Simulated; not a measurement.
# Thickness series in hypothetical diamond Mg

The reference is Mg in the diamond structure (space group Fd-3m, No. 227; a = 6.7831 Å; a hypothetical phase, not in the database extracts checked). Axes: x, y, z lie along the cube axes.

Free-standing slabs (2 atom(s) a layer) normal to [110] with 15 Å of vacuum; in-plane cell held at bulk, atoms relaxed. The relaxed slabs needn't keep the diamond structure: at 6 and 7 layers, inner atoms have up to eight near neighbours instead of four.

The values are results of an electronic-structure code, PBEsol, PAW, cutoff 420 eV, no spin-orbit coupling, not measurements. Slab gaps are from a 10 × 7 × 1 k-mesh, so a small gap may shrink or close on a denser one.

Computed cases, in order: 1 layer; 2 layers; 3 layers; 4 layers; 5 layers; 6 layers; 7 layers.

Between which two neighbouring cases does the band gap open or close?

Between 1 layer (0.16 eV) and 2 layers (zero). The whole series: 1 layer: 0.16 eV; 2 layers: zero; 3 layers: zero; 4 layers: zero; 5 layers: zero; 6 layers: zero; 7 layers: zero.

No phonon test of stability was made.
